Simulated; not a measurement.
Zinc-blende LiH (model structure), treated with PBE (PAW).

Run with plane-wave cutoff 500 eV, 12×12×12 k mesh, gaussian smearing 0.02 eV, scalar-relativistic PAW data made under PBE.

Cell (relaxed at this level):

```cif
data_HLi
_chemical_formula_sum 'Li1 H1'
_space_group_name_H-M_alt 'P 1'
_space_group_IT_number 1
_cell_length_a 3.03185
_cell_length_b 3.03185
_cell_length_c 3.03185
_cell_angle_alpha 60.000
_cell_angle_beta 60.000
_cell_angle_gamma 60.000
loop_
_space_group_symop_operation_xyz
  'x, y, z'
loop_
_atom_site_label
_atom_site_type_symbol
_atom_site_fract_x
_atom_site_fract_y
_atom_site_fract_z
_atom_site_occupancy
Li1 Li 0.00000 0.00000 0.00000 1
H1 H 0.25000 0.25000 0.25000 1
```

Problem. What does this level give for the band gap?

Solution. 
- band gap: 4.20 eV (on the SCF k mesh)

Note: the relaxation could raise the start's symmetry but not lower it, so the cell can be a saddle point.

Computing time: very roughly 11 core-seconds.

A model structure was made by putting elements into a prototype or built by hand; it is no filed structure, need not be a known phase, and can be a saddle point held by its symmetry.
